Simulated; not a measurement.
The starting structures come from a database of crystals and need not be the phases stable at ambient conditions.

By LDA and PBEsol, the system below comes out a metal.

Here is the system:

```xyz
1
Lattice="4.0584 0.0000 0.0000 0.0000 4.0584 0.0000 2.0292 -2.0292 1.6608" Properties=species:S:1:pos:R:3 pbc="T T T"
Sn     0.0000     0.0000     0.0000
```

Space group of this cell: I4/mmm. The cell is taken as given; by PBEsol its mean pressure is -1.8 GPa.

G/A is the ballistic (Sharvin) conductance per area, averaged over about 0.1 eV around the Fermi level. The current runs along the normal of the first two printed vectors, the (001) plane. The mesh of wavevectors across the current is 24 × 24 (22 × 22 for the cell scaled by 1.02), which leaves some noise in the last digit. All runs by the program, plane waves and PAW, without spin-orbit coupling; the base is PBEsol.

```json
[
 {"run": "base", "mean pressure (GPa)": "-1.8", "G/A, both spins (10¹⁵ S/m²)": "1.24"},
 {"run": "all lengths scaled by 0.98", "mean pressure (GPa)": "1.5", "G/A, both spins (10¹⁵ S/m²)": "1.34"},
 {"run": "all lengths scaled by 1.02", "mean pressure (GPa)": "-4.2", "G/A, both spins (10¹⁵ S/m²)": "___"},
 {"run": "lengths along the current scaled by 1.03, ions clamped", "mean pressure (GPa)": "-3.2", "G/A, both spins (10¹⁵ S/m²)": "___"}
]
```

Problem. What belongs in the gaps?

Solution. 
- all lengths scaled by 1.02, G/A, both spins (10¹⁵ S/m²): 1.17
- lengths along the current scaled by 1.03, ions clamped, G/A, both spins (10¹⁵ S/m²): 1.20
